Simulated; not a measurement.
## Response to strain in TlBr

The parent structure is TlBr in the CsCl type structure (space group Pm-3m, No. 221; a = 4.0532 Å).

Strains are applied to the cell and any free atomic positions relax.

Level of theory: Kohn–Sham DFT with the PBE functional, run with PAW and 420 eV plane waves, no spin-orbit coupling.

Notes on the quantities. energy relative to the base: free energy F.

```json
[
 {"change": "base", "energy relative to the base": "0 meV/atom", "shortest interatomic distance": "6.633 bohr", "electron mass": "0.18 mₑ along k, 0.24 mₑ across (at X)"},
 {"change": "isotropic strain −3.00 %", "energy relative to the base": "+19 meV/atom", "shortest interatomic distance": "6.434 bohr", "electron mass": "0.15 mₑ along k, 0.22 mₑ across (at X)"},
 {"change": "isotropic strain −2.50 %", "energy relative to the base": "+13 meV/atom", "shortest interatomic distance": "6.467 bohr", "electron mass": "0.15 mₑ along k, 0.22 mₑ across (at X)"},
 {"change": "isotropic strain −2.00 %", "energy relative to the base": "…", "shortest interatomic distance": "6.501 bohr", "electron mass": "0.16 mₑ along k, 0.22 mₑ across (at X)"},
 {"change": "isotropic strain −1.50 %", "energy relative to the base": "…", "shortest interatomic distance": "6.534 bohr", "electron mass": "0.16 mₑ along k, 0.23 mₑ across (at X)"},
 {"change": "isotropic strain −1.00 %", "energy relative to the base": "+1.9 meV/atom", "shortest interatomic distance": "6.567 bohr", "electron mass": "0.17 mₑ along k, 0.23 mₑ across (at X)"},
 {"change": "isotropic strain −0.50 %", "energy relative to the base": "+0.4 meV/atom", "shortest interatomic distance": "6.600 bohr", "electron mass": "0.17 mₑ along k, 0.24 mₑ across (at X)"},
 {"change": "isotropic strain +1.00 %", "energy relative to the base": "+1.8 meV/atom", "shortest interatomic distance": "6.700 bohr", "electron mass": "0.19 mₑ along k, 0.25 mₑ across (at X)"},
 {"change": "isotropic strain +1.50 %", "energy relative to the base": "+4.0 meV/atom", "shortest interatomic distance": "6.733 bohr", "electron mass": "0.19 mₑ along k, 0.25 mₑ across (at X)"},
 {"change": "isotropic strain +3.00 %", "energy relative to the base": "+15 meV/atom", "shortest interatomic distance": "6.832 bohr", "electron mass": "0.21 mₑ along k, 0.27 mₑ across (at X)"}
]
```

**Question.** Some entries are withheld; estimate them.

**Answer.** 
- isotropic strain −2.00 %, energy relative to the base: +7.9 meV/atom
- isotropic strain −1.50 %, energy relative to the base: +4.3 meV/atom

Spin-orbit coupling, missing from the scalar runs, can matter with Tl. The levels and masses belong to the bands next to the band gap. Effective masses come from finite differences of ±0.01 Å⁻¹. Along k means along the line from Γ to the band edge. Whether these cells are dynamically stable was not tested.
